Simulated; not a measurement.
A junction of NaI and KCl (rock salt type) with the (110) plane, the lattice of KCl, plain interfaces has a valence offset of -2.02 eV and a conduction offset of -0.24 eV (KCl less NaI; cell of 7/7 layers).

Plane-wave PAW runs of the program at 420 eV without spin–orbit coupling: superlattices relaxed at PBE give the line-up of the potential, and HSE06 the edges of the strained bulks, on coarser meshes and at the points of PBE's edges. Conduction edges are the lowest valleys, and lattices are PBE's, which mostly lie over measured ones. Materials are held in the type named, stable or not, and perovskites are cubic and untilted by symmetry.

The pair is picked from cases where an offset moves by 0.05 eV or more; larger jumps than 0.2 eV per 1 % of strain, or 0.6 eV, are left out as doubtful line-ups.

Question: How do they change on going to the lattice of NaI, all else kept?

Answer: The valence offset moves by +0.24 eV to -1.78 eV, and the conduction offset moves by +0.06 eV to -0.18 eV.
